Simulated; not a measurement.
LaRh$_{2}$ (Fd-3m), PBEsol, DFPT electron-phonon coupling, linearised Boltzmann equation: phonon-limited resistivity 27.6 μΩ·cm at 300 K, 37.3 μΩ·cm at 400 K, Drude plasma energy 3.52 eV.

Problem. What Drude relaxation time do resistivity and plasma energy imply?

Solution. ω_p = 5.35e15 s⁻¹, so τ = 1/(ε₀ ω_p² ρ) = 14.3 fs, a damping ħ/τ of 46.0 meV.

Problem. What temperature coefficient of resistance follows, and how does it compare with 1/T?

Solution. (ρ₄₀₀ − ρ₃₀₀)/(100 K × ρ₃₀₀) = 3.51×10⁻³ K⁻¹, against 1/T = 3.33×10⁻³ K⁻¹ for a resistivity proportional to T. It lies higher because phonons are still being populated at 300 K; impurities would add a constant and lower it.

Problem. What is the classical skin depth at 100 GHz (nonmagnetic, μ₀ = 1.257×10⁻⁶ H/m)?

Solution. δ = √(ρ/(π f μ₀)) = 836 nm.

A metal at this level (no band gap). Only scattering by harmonic phonons is included (no impurities, grain boundaries, electron-electron scattering or thermal expansion). Spin-orbit coupling is left out. The squared frequency of the phonon mode least converged on the k mesh is uncertain by about 14 %. Halving the electron mesh (20x20x20) moves the resistivity by up to 8 % at 300 K. Smearing 0.20 eV; phonons on a 3x3x3 q mesh, which this run doesn't test.

Formula and space group known from diffraction (Crystallography Open Database), not checked to be the room-temperature form: LaRh2 (Fd-3m).
